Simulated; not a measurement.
MgS under load (space group Immm), r2SCAN with spin-orbit coupling, rigid bands. Condition of this run: uniaxial stress along [110] of 1 GPa (compression positive) (the target of the relaxation). Band gap 3.41 eV, N_c = 1.44e19 cm⁻³ and N_v = 5.03e19 cm⁻³ at 300 K, conductivity masses along z (a = (-0.01, 2.59, 2.61) Å; b = (2.59, -0.01, 2.61) Å; c = (2.58, 2.58, 0.00) Å) of 0.342 mₑ (electrons) and 1.14 mₑ (holes). Take k_BT = 0.02585 eV.

Q: What thermal injection velocity √(2k_BT/πm) limits a ballistic channel along the direction named?

A: 9.20e6 cm/s for electrons and 5.04e6 cm/s for holes, a ratio of √(m_h/m_e) = 1.83, for dilute carriers.

Q: A film of it is 3 nm thick, with its normal along the direction named. Estimate the confinement energies in an infinite well.

A: ħ²π²/(2m t²) = 0.376 eV·nm²/(m/mₑ × t²) gives 122 meV for electrons and 36.7 meV for holes, so the gap would widen to about 3.57 eV. Finite barriers and nonparabolic bands lower this, and with several valleys or bands the heaviest mass along the normal sets the lowest level, not this average.

Q: Find the intrinsic carrier density and the intrinsic Fermi level.

A: n_i = √(N_c N_v) exp(−E_g/2k_BT) = 2.69e19 × exp(−65.95) = 6.1e-10 cm⁻³. The level lies (k_BT/2) ln(N_v/N_c) = 16 meV from mid-gap (positive towards the conduction band). Each 0.1 eV added to the gap lowers n_i by a factor of 6.9.

Rigid bands with the computed gap; masses take one relaxation time for all states.
